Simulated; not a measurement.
This concerns the strain energy of BeO, cell A over cell B. The value is E(A) − E(B), in meV per atom.

A: BeO (wurtzite, P6₃mc), 4 atoms in the cell, strained: lattice held at the given values, k-point mesh 13×13×7 on the run's own vectors.
```yaml
crystal:
  lattice:
    - [2.58651, 0.00000, 0.00000]
    - [-1.29325, 2.23998, 0.00000]
    - [0.00000, 0.00000, 4.46354]
  atoms:
    - { symbol: Be, position: [0.33333, 0.66667, 0.00335] }
    - { symbol: Be, position: [0.66667, 0.33333, 0.50335] }
    - { symbol: O, position: [0.33333, 0.66667, 0.37415] }
    - { symbol: O, position: [0.66667, 0.33333, 0.87415] }
```

B: BeO (wurtzite, P6₃mc), 4 atoms in the cell, strained: lattice held at the given values, k-point mesh 13×13×7 on the run's own vectors.
```xyz
4
Lattice="2.6943 0.0000 0.0000 -1.3471 2.3333 0.0000 0.0000 0.0000 4.3760" Properties=species:S:1:pos:R:3 pbc="T T T"
Be     0.0000     1.5555    -0.0005
Be     1.3471     0.7778     2.1875
O      0.0000     1.5555     1.6524
O      1.3471     0.7778     3.8404
```

Plane-wave PAW calculations with the program, its default PAW set, cutoff 420 eV, 500 eV for r2SCAN. The structures are at rest with PBE, within the held lattices; other levels are single points on them. HSE06 runs on coarser k-point meshes, mended by the PBE difference between the two meshes. Neutral cells; Fermi-Dirac smearing of at most 0.05 eV in the solids, energies taken to zero width. The lattices are those relaxed with PBE or held as stated, so at other levels the solids can be strained, which adds to the spread. A dispersion term (D3(BJ), or D4 for r2SCAN) was computed beside these levels and is taken off wherever the name lacks it. Nuclei at rest; no vibrational terms.

Problem. Predict the value from HSE06.

Solution. 37 meV/atom for A less B, so BeO (wurtzite, P6₃mc) (B) lies lower.

Problem. How does the value move with the functional?

Solution. 
```csv
Functional,value (meV/atom),less HSE06
PBE,52,15
r2SCAN,40,3
```

The levels span 15 meV/atom, from HSE06 (37) to PBE (52).
